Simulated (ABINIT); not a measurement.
**Converging the plane-wave cutoff: GaAs (R3m, 2 atoms in the cell)**

```
CELL_PARAMETERS angstrom
      0.00000     2.83913     2.83913
      2.83913     0.00000     2.83913
      2.83913     2.83913     0.00000
ATOMIC_POSITIONS crystal
  Ga 0.00508 0.00508 0.00508
  As 0.25000 0.25000 0.25000
```

Level of theory: PBEsol, norm-conserving pseudopotentials (PseudoDojo nc-sr-04 PBEsol standard) (plane waves; ABINIT 10.0.3).

Base settings: pseudos = [Ga.upf, As.upf]; ecut = 42 Ha; ixc = -116133; occopt = 3; tsmear = 0.02 eV; ngkpt = 3 3 3; nshiftk = 1; shiftk = 0 0 0; potentials = PseudoDojo nc-sr-04 PBEsol standard; nband = 19.

The second cell is the first with its lattice scaled by 0.98.

The mesh stays at the base's, so the ladder's end is converged at best in this setting alone.

Only quantities that move along the ladder and can be compared are tabulated; the gap is left out on so coarse a mesh.

The count of work is k-points × plane waves × bands × iterations; it is no time. Core times come from one kind of shared machine, to one figure; runs under 30 s give none.

The starting cell has typed, rounded lattice constants, without a prior relaxation at this level. Its lattice was rescaled by up to half a per cent. One atom was moved a little off its site on purpose.

```tsv
ecut	free energy less the last step's (meV/atom)	energy of the compressed cell less the first (meV/atom)	pressure (GPa)	largest difference of a force vector from the last step's (eV/Å)	count of work / last	core time / last (rough)
15 Ha	158199.34	-4141.70	-2287.36	0.646	0.054	–
17 Ha	102721.04	-174.65	-1874.63	0.850	0.065	–
19 Ha	62798.84	1311.82	-1436.84	0.125	0.071	–
21 Ha	36410.30	1279.05	-1032.96	0.357	0.083	–
23 Ha	19987.18	407.09	-694.66	0.096	0.10	–
25 Ha	9990.05	-372.43	-424.91	0.003	0.12	–
29 Ha	1979.44	-32.44	-121.94	0.009	0.14	–
34 Ha	129.40	29.71	-12.41	0.001	0.20	–
38 Ha	7.40	24.79	-0.37	0.000	0.23	0.3
42 Ha	1.65	24.73	0.61	0.000	0.27	0.3
46 Ha	1.45	24.73	0.61	0.000	0.31	–
50 Ha	1.31	24.72	0.62	0.000	0.35	0.2
57 Ha	0.98	24.68	0.60	0.000	0.40	0.3
63 Ha	0.61	24.65	0.60	0.000	0.49	0.4
74 Ha	0.24	24.63	0.60	0.000	0.63	0.6
84 Ha	0.12	24.63	0.61	0.000	0.76	0.7
101 Ha	0.00	24.62	0.61	0.000	1.0	1
```

Coarsest ecut that holds the pressure within 0.1 GPa of the last step, with all finer ones: 42 Ha, at 0.27 of the last step's count of work and about 0.3 of the last step's time; the step before is off by 0.98 GPa.

Coarsest ecut that holds the forces within 0.005 eV/Å of the last step, with all finer ones: 34 Ha, at 0.20 of the last step's count of work; the step before is off by 0.009 eV/Å.

Coarsest ecut that holds the free energy within 2 meV/atom of the last step, with all finer ones: 42 Ha, at 0.27 of the last step's count of work and about 0.3 of the last step's time; the step before is off by 7.4 meV/atom.

The energy difference between the two cells stays within 1 meV/atom of the last step's from 38 Ha on, the total only from 57 Ha on: much of the error is common to both cells and cancels.

At the lowest cutoff the pressure lies 2290 GPa under the last step's, the usual sign of Pulay stress in an incomplete plane-wave basis.
